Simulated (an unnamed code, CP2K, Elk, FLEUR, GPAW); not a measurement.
**ZnSnP₂ (I-42d, 8 atoms in the cell) computed with different codes at matched settings**

Self-consistent single point, at a second geometry (lattice scaled by 0.98). First geometry:

```
CELL_PARAMETERS angstrom
     -2.85255     2.85255     5.71992
      2.85255    -2.85255     5.71992
      2.85255     2.85255    -5.71992
ATOMIC_POSITIONS crystal
  Zn 0.75000 0.25000 0.50000
  Zn 0.00000 0.00000 0.00000
  Sn 0.25000 0.75000 0.50000
  Sn 0.50000 0.50000 0.00000
  P  0.37500 0.35362 0.47862
  P  0.64638 0.12500 0.02138
  P  0.87500 0.89638 0.52138
  P  0.10362 0.62500 0.97862
```

Shared settings, as the unnamed code writes them: kpoints.mp_grid.grid = 4 4 4; scf.occupations.method = fixed. Potentials and cutoffs stand in the table.

```
code                                                                      model  ΔF from the first geometry (meV/atom)  pressure (GPa)  largest force (eV/Å)  gap on the mesh (eV)           cutoff
------  -----------------------------------------------------------------------  -------------------------------------  --------------  --------------------  --------------------  ---------------
unnamed                                                  PBE, default PAW files                                   18.0            4.49                 0.187                 1.008          default
CP2K    PBE, GPW, DZVP-MOLOPT-SR-GTH basis, GTH-PBE potentials (GTH_POTENTIALS)                                   25.2            5.44                 0.200                 1.085      grid 600 Ry
FLEUR              PBE, all-electron FLAPW (FLEUR), scalar-relativistic valence                                   19.5               –                 0.175                 1.007  Kmax 3.9 1/bohr
GPAW                               PBE, GPAW PAW datasets PBE (gpaw-data 1.0.1)                                   17.7            4.51                 0.153                 1.010           850 eV
Elk       PBE, all-electron FP-LAPW, Elk's shipped species files, LAPW+lo basis                                   20.0               –                     –                 0.981       rgkmax 7.5
```

A dash marks a value that a program does not give, or that is left out as unsure.

Gaps are read on the mesh.

The spread over the programs that give each value: ΔF from the first geometry within 7.5 meV/atom; pressure within 0.95 GPa; largest force within 0.047 eV/Å; gap on the mesh within 0.104 eV.

CP2K uses small atom-centred bases, whose incompleteness enters pressures, forces and empty levels differently from a plane-wave cutoff. FLEUR and Elk treat all electrons, but the usual bases taken here (sphere radii, linearisation, local orbitals, empty states) were not tested for convergence, so the values are no reference for the others. The unnamed code's pressure is given at a fixed set of plane waves, as the other plane-wave codes print theirs; with its correction for the finite basis it is 4.55 GPa.

The starting cell comes from a database of computed structures (which also holds hypothetical and non-ambient phases and stackings), without a prior relaxation at this level. Its lattice was rescaled by a random factor within 2.5 % of one. For this run, on top of that: lattice scaled by 0.98.

Left out of this page: SIESTA (unsound by tests on forces, stress, charge or solver warnings).

Keys are those of the unnamed code.
